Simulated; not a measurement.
Consider CaF₂ in the fluorite structure (space group Fm-3m, No. 225; a = 5.421 Å).

The change: full substitution Ca → Ba; the structure is relaxed again.

Levels (PAW): PBEsol (420 eV, without spin-orbit coupling); r2SCAN (500 eV, no SOC).

The geometry is relaxed with PBEsol.

PBEsol lowest conduction level above the VBM at special points: Γ 6.83 eV; X 7.29 eV; K 7.55 eV; U 7.55 eV
PBEsol electron mass: 0.48 mₑ (at Γ)
PBEsol pressure: 0.00 GPa

With r2SCAN at the same geometry, the lowest conduction level above the VBM at special points goes from Γ 6.83 eV; X 7.29 eV; K 7.55 eV; U 7.55 eV to Γ 7.53 eV; X 7.80 eV; K 8.07 eV; U 8.07 eV; the electron mass changes from 0.48 mₑ (at Γ) to 0.50 mₑ (at Γ); the pressure goes from zero to 1.82 GPa.

Single points use the geometry relaxed with PBEsol. Their cutoffs differ, which shifts pressures a little. The levels and masses belong to the bands next to the band gap. Masses are band curvatures over ±0.01 Å⁻¹ around the edge. No phonon test of stability was made.
